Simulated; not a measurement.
## A computed series for TaTlO3: response to strain

Base system: TaTlO$_{3}$ in the cubic perovskite structure (space group Pm-3m, No. 221; a = 4.034 Å; a cell from a computed database, its experimental status unchecked). Axes: x, y, z lie along the cube axes.

Strains are applied to the cell and any free atomic positions relax; under biaxial strain the out-of-plane vector relaxes too.

Method: PBEsol, no SOC.

Notes on the quantities. energy relative to the base: free energy F; pressure: mean of the normal stresses, compression positive.

```json
[
 {"change": "base", "band gap": "0.61 eV", "gap character": "direct at X", "energy relative to the base": "0 meV/atom", "hole mass": "0.22 mₑ along k, 1.0 mₑ across (at X)", "pressure": "-0.1 kbar"},
 {"change": "biaxial strain +2.93 %, plane normal [001], relaxed out of plane", "band gap": "0.49 eV", "gap character": "direct at Z", "energy relative to the base": "+29 meV/atom", "hole mass": "0.21 mₑ along k, 0.91 mₑ across (at Z)", "pressure": "-75.6 kbar"},
 {"change": "biaxial strain −3.75 %, plane normal [110], relaxed out of plane", "band gap": "0.19 eV", "gap character": "direct at Z", "energy relative to the base": "+47 meV/atom", "hole mass": "–", "pressure": "107.3 kbar"},
 {"change": "isotropic strain +0.42 %", "band gap": "0.64 eV", "gap character": "direct at X", "energy relative to the base": "+1.4 meV/atom", "hole mass": "0.22 mₑ along k, 1.0 mₑ across (at X)", "pressure": "-25.2 kbar"},
 {"change": "uniaxial strain ε_yy = −5.53 %", "band gap": "0.18 eV", "gap character": "direct at Z", "energy relative to the base": "+62 meV/atom", "hole mass": "0.18 mₑ along k, 0.84 mₑ across (at Z)", "pressure": "145.9 kbar"}
]
```

With Ta and Tl present, leaving out spin-orbit coupling can change the band edges. Masses are band curvatures over ±0.01 Å⁻¹ around the edge. Along k means along the line from Γ to the band edge. Whether these cells are dynamically stable was not tested. Many cubic perovskites are stable only at high temperature; tilts and polar distortions were not tested. A zero or small gap of TaTlO3 under biaxial strain −3.75 %, plane normal [110], relaxed out of plane and TaTlO3 under uniaxial strain ε_yy = −5.53 % can be the functional's error rather than a property of the material. k-point labels follow each cell's own Brillouin zone.
